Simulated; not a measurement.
Functionals compared on N on the 1x1 (0001) surface of epsilon TaN (cut with top plane 2 Ta), one in a 1x1 cell, started at the site 'over N at depth 1.4 Å', in the program (plane waves, PAW). The structure was relaxed with PBE; the other rows are single points on it, each with its references at the same level. Cutoff 420 eV (500 eV for r2SCAN).

Host crystal: epsilon TaN, a metal or without a clear band gap (PBE).

Slab: 21 atoms, 8.7 Å thick at the start under the adsorbate (thin: gaps and levels are the slab's own); k 6x6x1, smearing 0.1 eV, dipole-corrected; 8 atoms held, the rest relaxed; symmetry of the start imposed; no spin, no spin-orbit, no U, no dispersion correction. At the end it is bonded to 2 Ta. In PBE it is, or lies within 0.03 eV of, the lowest of the starts that converged. These notes are the PBE run's. Adsorption energies are against ½ N2(g). A negative adsorption energy means that the adsorbate is more stable on the surface than in its reference.

```
functional  adsorption energy (eV)  work function of the top face (eV)  change of the work function (eV)         rough cost of the single point
----------  ----------------------  ----------------------------------  --------------------------------  -------------------------------------
PBE                          -2.38                                5.63                              1.13                                      –
RPBE                    (withheld)                          (withheld)                        (withheld)        around 2.0 core-minutes (rough)
r2SCAN                       -2.64                                5.75                              1.22  about 4 core-minutes (a rough figure)
```

Question: Fill in the missing entries.

Answer: 
- RPBE, adsorption energy (eV): -2.20
- RPBE, work function of the top face (eV): 5.50
- RPBE, change of the work function (eV): 1.13

The program is a code for electronic structure.
